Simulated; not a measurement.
AlP (zinc blende, F-43m), quasi-harmonic lattice dynamics with the program, PBE functional, plane-wave PAW. Dynamical quadrupoles are not included, which affects long acoustic waves in this non-centrosymmetric crystal.

```tsv
T (K)	α_L (10⁻⁶/K)	C_P (J/mol/K)	bulk modulus B_T (GPa)	γ
200	2.4	34.2	80.5	0.43
300	3.8	41.7	79.7	0.56
600	5.2	47.9	77.0	0.65
700	5.5	48.5	76.0	0.66
800	5.6	49.0	75.1	0.67
850	5.7	49.2	(withheld)	0.67
950	5.9	49.5	73.8	0.68
1000	5.9	(withheld)	73.3	0.68
```

**Question.** Fill in the missing entries.

**Answer.** 
- 850, bulk modulus B_T (GPa): 74.7
- 1000, C_P (J/mol/K): 49.6

Whether this phase is the stable one at each condition was not tested.
